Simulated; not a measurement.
Cell and atoms of molten alumina (Al₅₆O₈₄): The frame is taken from the liquid, at a set temperature of 3000 K (mean kinetic temperature of the stretch 3126 K), run with the CHGNet potential and a short-range wall. O atoms were pushed apart under 1.9 Å during the dynamics, to hinder bonds among them. The volume is set by the preparation, not predicted. It is a model cell: composition and starting density were chosen by hand, and all elements were melted together. Levels lie close to the Fermi energy in this frame, and no moments were tried. The stretch lasted under a few ps.

```xyz
140
Lattice="11.5497 0.0000 0.0000 0.0000 11.5497 0.0000 0.0000 0.0000 11.5497" Properties=species:S:1:pos:R:3 pbc="T T T"
Al     4.3361    10.5736    10.0709
Al     1.2406     6.1539    10.9984
Al     0.6423     9.3243     6.2818
Al    10.3773     2.4534     0.6298
Al     3.8237    11.2787     0.9921
Al     2.4279     3.1071    11.2821
Al     5.4117     2.2238     6.1567
Al     4.3278     4.0719     9.7026
Al    11.1163     6.0965     7.2533
Al     6.4134     5.8372     2.7309
Al     8.9938     0.5303     1.9125
Al     6.6692     0.5729     0.3472
Al     8.7283    10.2007     6.5746
Al     6.0991     8.9726    11.3118
Al     2.4645     8.9795     0.1899
Al     8.0617     5.2691     7.6575
Al     1.5174     0.9101     5.2025
Al     9.2414     6.9793     9.7863
Al    10.0879    10.6666     4.1735
Al     9.2004     6.2038     0.6183
Al     3.9132     5.0242     3.3749
Al     0.1671     4.6462     1.7019
Al     9.2538     0.5510     9.5478
Al     2.3692     3.5072     7.2337
Al    10.3467     7.3032     5.2455
Al    11.1526     7.9839     1.7360
Al    10.1397     4.3775     9.2529
Al     5.3320     9.4899     2.5600
Al     1.5761     9.8740     3.3452
Al     7.4998     3.2823    10.1294
Al    11.4354    11.1358     7.8655
Al     8.5052     8.4066     3.0936
Al     8.4738     3.6712     2.4540
Al     6.5578     6.5141    10.4625
Al     6.4805     7.5775     5.5906
Al     7.0981     4.3006     4.7692
Al     5.9967    10.4148     5.8032
Al    11.3522     2.8056     6.9264
Al     4.7333     5.3914     6.5283
Al     3.1099    10.9710     7.2092
Al     3.3937     1.6413     8.7974
Al     1.8801     7.5628     8.1581
Al     3.7779     6.8860     9.9524
Al     7.8316     9.7308     9.8383
Al     4.9780     2.0661     2.4282
Al    10.9067     8.9856    10.3525
Al     5.7228     4.1602     0.5031
Al     0.9846     5.5261     5.0119
Al     3.5164     8.2833     4.8966
Al     0.3368     1.8824     9.5456
Al     8.8271     2.1028     7.1707
Al     6.8784     0.7355     4.1137
Al     0.4827     0.0262     0.9596
Al     4.8026     8.7613     7.9916
Al    10.0045     2.0908     4.2374
Al     1.0359     2.5554     3.2587
O      4.3078     3.7508     6.9518
O      7.8392     1.6501     8.8043
O      0.3520     4.5090     6.5474
O      8.3084    11.1808    11.2321
O      4.7281    10.1903     7.1297
O      8.1251    10.6028     8.0245
O      9.5302     8.8144     4.8435
O     11.2211     0.6971     4.7874
O      2.7953     5.4849     5.4304
O      2.8524    10.2856    10.9367
O     11.1834     3.4410     3.6996
O      5.5680     4.9419     4.3032
O      5.3142     0.5384     1.6773
O      7.3718     0.0651     2.1097
O      3.3449     9.3860     3.4421
O      5.9581     7.2817     7.1786
O      0.5593     2.6323     1.2901
O     10.3999     7.2320    11.2450
O     10.0838     5.8316     8.5479
O      0.0865     7.8456     7.3591
O      1.2286     6.1145     8.7810
O      4.3353     3.5433     1.9885
O      0.4133     9.4535     4.3912
O      8.5284     3.8885     8.5862
O      6.0429     9.9865     9.6688
O      1.0251     0.7771     8.4936
O      1.7874     1.0827    11.3338
O      4.0339     1.3720     6.9100
O      6.8901     2.1306    11.3226
O      1.8985    11.2609     1.6088
O      2.5994     3.1912     9.0319
O      7.2922     6.2530     0.6356
O     10.8463    10.8281    10.3583
O      7.3285     9.1779     5.8214
O      9.8196     6.2151     6.2152
O      5.2437     1.8835     4.2486
O      7.8241     6.2107     9.2598
O      2.9646     6.6636    11.3655
O      6.8195     5.7432     6.2051
O      9.4329     4.2929    10.9315
O      1.7613     4.4220     3.1987
O      6.6590     8.6961     1.9881
O      7.8881     6.9854     4.1872
O      6.8479     3.9306     1.8356
O      3.4936     0.0167     9.1353
O      2.1640     1.3971     3.7440
O      4.0483     3.3413    11.3297
O      6.0366    10.5065     4.1961
O      5.2762     2.8660     8.8929
O      2.8161     8.0182     6.3509
O      2.3742    10.9897     5.5661
O      3.4517     8.5494     9.2564
O      4.4758     9.4188     1.0192
O     10.1869     1.0892     7.4468
O      4.8405     6.0750     2.2043
O      7.2092     3.3283     6.1179
O      9.4948     7.4053     1.9317
O      1.5166     4.3889     0.2002
O      4.1744     5.8021     8.5664
O      4.9200     7.4100     4.4376
O     10.6332     1.8141    10.6340
O     11.5120     6.7724     4.1868
O      1.7387     8.5207     1.8353
O      9.6103     2.9629     5.8182
O      5.2722     7.6132    10.9528
O     10.7494     0.7113     2.1272
O      1.7102     9.7442     7.6732
O      0.1060     9.7266     1.4137
O      9.9366     4.8335     1.4524
O      5.9216     4.6427    10.4810
O      6.9587     0.8099     5.9413
O      0.2067     6.2974     1.2978
O      1.0103     8.2714    10.5030
O     11.4839     3.2867     8.6206
O      9.2413    10.2502     2.7367
O      8.9907     0.0494     5.1478
O      5.2388    11.4442    11.1397
O      9.5567     8.8140     9.3260
O      7.6109     8.1144    10.6699
O      8.1136     2.1381     3.5590
O      8.9044     1.9786     0.9863
O      1.4034     2.1978     6.3470
O      8.2348     4.5952     3.6781
O     10.6430    10.1071     6.7171
```

These are PBE, scalar-relativistic without spin-orbit coupling (plane waves to 420 eV, PAW) values and carry that method's errors. Sampling: the zone centre alone; Fermi-Dirac width 0.1 eV; no spin polarisation. One k-point is coarse where levels lie close to the Fermi energy, as here: forces can move by some tenths of an eV/Å on a denser mesh.

Question: What static pressure (without the ions' kinetic part) does the frame have on this sampling and cutoff?

Answer: 2.17 GPa

Question: Predict the force on each atom.

Answer: 
```
atom     Fx     Fy     Fz
----  -----  -----  -----
Al1    0.35  -1.80   0.30
Al2    0.39   1.28   1.92
Al3    0.81  -1.02  -1.18
Al4    4.45   2.28   0.16
Al5   -1.94  -0.87  -1.92
Al6   -3.01  -4.78   1.82
Al7    1.69  -0.08   0.29
Al8    1.96  -0.63  -2.77
Al9    3.61   0.21   2.01
Al10   2.83   0.46   0.32
Al11  -0.07  -3.11   0.47
Al12   1.53  -1.41   1.24
Al13   1.48  -0.18  -5.01
Al14   0.43   1.09   4.69
Al15  -2.86  -5.66   3.56
Al16  -1.93   1.69  -2.86
Al17  -0.74  -1.71  -0.47
Al18   1.27   4.19  -0.82
Al19   1.40  -1.09   1.40
Al20  -1.09  -1.04   2.91
Al21  -0.25  -1.03  -1.57
Al22   1.89  -1.35   1.25
Al23  -1.77  -0.24   1.52
Al24   2.10   1.05  -2.23
Al25  -2.15   5.67  -4.92
Al26   2.63  -0.52  -0.68
Al27  -0.69  -5.01   3.81
Al28  -1.32   0.59   3.36
Al29   4.43   0.37  -6.50
Al30  -0.26  -2.93  -1.94
Al31   0.18   1.33   1.97
Al32  -1.32   0.62   0.15
Al33   0.87  -3.86  -5.64
Al34   1.63  -0.36   2.65
Al35   2.61  -1.60  -3.67
Al36  -0.89   0.65   3.64
Al37   1.94   1.86   3.82
Al38  -2.07  -1.02  -2.93
Al39   0.78   1.42  -0.15
Al40  -0.49   1.31   0.27
Al41   4.55   0.17  -1.76
Al42  -0.52   4.21  -1.68
Al43   2.62   1.68  -0.37
Al44   3.33   1.35  -2.75
Al45   0.19   0.13   3.32
Al46   1.87   1.38   1.43
Al47  -2.19  -2.44   5.47
Al48   2.07  -2.09  -3.21
Al49   1.17   0.42  -3.24
Al50   2.58  -1.39   2.34
Al51  -6.08   0.14  -0.60
Al52   1.28  -0.25  -0.61
Al53  -3.38   0.55  -1.99
Al54   1.79  -4.16   0.38
Al55  -0.73  -0.29   2.24
Al56   1.08   2.11  -3.59
O57   -1.66   0.65  -2.31
O58    3.16  -0.49   0.87
O59    1.42   2.39  -0.74
O60   -1.32  -0.63  -3.07
O61    0.41   0.81  -2.04
O62   -0.30   0.34   5.35
O63    0.83   0.38  -0.49
O64    1.73   0.78  -0.64
O65    0.52  -0.28  -0.11
O66    1.52   3.19  -0.17
O67   -2.63  -1.25   0.43
O68   -2.19  -0.75  -0.55
O69   -4.34   1.70   2.45
O70   -1.06   1.09   0.15
O71    0.73  -0.11   2.40
O72   -5.46   4.54   4.77
O73   -1.83   1.40   2.10
O74   -2.20  -0.29  -3.47
O75   -0.51   3.03   1.39
O76    1.36  -1.08  -2.23
O77    0.23  -1.50   1.68
O78   -0.71   1.03   1.52
O79   -1.82  -0.04   3.21
O80    0.52  -0.65  -1.27
O81   -0.89  -3.32  -0.98
O82    0.73  -0.74  -1.35
O83    0.06   3.87  -2.62
O84   -2.51  -1.97   1.66
O85   -1.18   3.66  -0.97
O86    7.20  -1.91   4.74
O87   -1.06   0.63   0.28
O88    1.30  -1.51  -0.16
O89    0.00  -0.01  -1.81
O90   -1.29   0.66   1.86
O91   -4.01  -4.21   2.85
O92    1.25  -0.22  -1.07
O93   -2.04  -1.14  -2.07
O94   -2.55  -0.18   0.43
O95    1.98  -2.95   0.44
O96   -0.55  -0.03  -3.16
O97    0.45   0.61   0.59
O98    3.21  -1.00  -0.74
O99   -2.83   1.88  -1.57
O100  -0.91   0.74  -0.74
O101  -1.47   1.18  -5.10
O102   0.71   0.95  -1.04
O103   1.71   1.01  -2.11
O104  -1.88   0.67  -5.23
O105  -0.91  -1.53   0.79
O106  -1.51  -0.60   3.13
O107  -0.70  -0.15   1.00
O108   1.11  -1.65  -2.70
O109  -0.55   1.36  -0.09
O110   2.40  -0.64   2.54
O111  -1.91  -0.30  -1.07
O112  -1.60  -2.62   2.73
O113  -0.47   2.08   1.74
O114  -2.31   4.49  -2.01
O115  -0.26  -0.65   1.86
O116   1.65   1.33   2.09
O117  -1.99  -1.06  -1.67
O118   2.70  -1.78   0.37
O119   0.24  -0.66   0.19
O120   2.97  -0.53   1.95
O121  -3.05  -4.50  -3.16
O122   0.35  -0.05  -0.71
O123  -1.32   1.58   0.54
O124  -3.16   0.08  -1.04
O125  -0.79  -3.57   3.37
O126   2.25   3.18  -2.23
O127  -3.80  -1.08   0.80
O128   2.76   1.95  -1.19
O129   0.39  -0.49   0.21
O130  -1.33   1.57   0.53
O131   0.12  -1.45  -0.56
O132  -1.10  -1.53   0.33
O133  -0.56   1.32   1.39
O134  -1.18  -1.95  -0.70
O135   0.06   2.36  -0.21
O136   2.83  -0.93  -0.13
O137  -2.94   1.61   2.09
O138  -0.08   2.38   1.60
O139   1.50   4.81   2.54
O140   0.37   0.47   0.73
```
(forces in eV/Å)
